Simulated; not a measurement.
# CdF2, response to strain

Take CdF2 in the fluorite structure (space group Fm-3m, No. 225) as the base.

```
CdF2
1.0
    0.00000     2.74075     2.74075
    2.74075     0.00000     2.74075
    2.74075     2.74075     0.00000
Cd F
1 2
Direct
  0.00000   0.00000   0.00000
  0.25000   0.25000   0.25000
  0.75000   0.75000   0.75000
```

Strains are applied to the cell and any free atomic positions relax.

Level of theory: PBE/PAW, scalar-relativistic without spin-orbit coupling.

```json
[
 {"variant": "base", "width of the top valence band": "0.56 eV", "volume per atom": "13.73 Å³", "smallest direct gap": "3.47 eV"},
 {"variant": "isotropic strain −3.00 %", "width of the top valence band": "0.45 eV", "volume per atom": "12.53 Å³", "smallest direct gap": "3.69 eV"},
 {"variant": "isotropic strain −1.50 %", "width of the top valence band": "0.51 eV", "volume per atom": "13.12 Å³", "smallest direct gap": "3.58 eV"},
 {"variant": "isotropic strain −1.00 %", "width of the top valence band": "0.52 eV", "volume per atom": "13.32 Å³", "smallest direct gap": "3.55 eV"},
 {"variant": "isotropic strain −0.50 %", "width of the top valence band": "0.54 eV", "volume per atom": "13.52 Å³", "smallest direct gap": "3.51 eV"},
 {"variant": "isotropic strain +0.50 %", "width of the top valence band": "0.57 eV", "volume per atom": "13.93 Å³", "smallest direct gap": "3.44 eV"},
 {"variant": "isotropic strain +1.00 %", "width of the top valence band": "0.59 eV", "volume per atom": "14.14 Å³", "smallest direct gap": "3.40 eV"},
 {"variant": "isotropic strain +1.50 %", "width of the top valence band": "0.60 eV", "volume per atom": "14.35 Å³", "smallest direct gap": "3.36 eV"},
 {"variant": "isotropic strain +2.50 %", "width of the top valence band": "0.62 eV", "volume per atom": "14.78 Å³", "smallest direct gap": "3.27 eV"},
 {"variant": "isotropic strain +3.00 %", "width of the top valence band": "0.63 eV", "volume per atom": "15.00 Å³", "smallest direct gap": "3.23 eV"}
]
```

Stability against distortions was not tested.
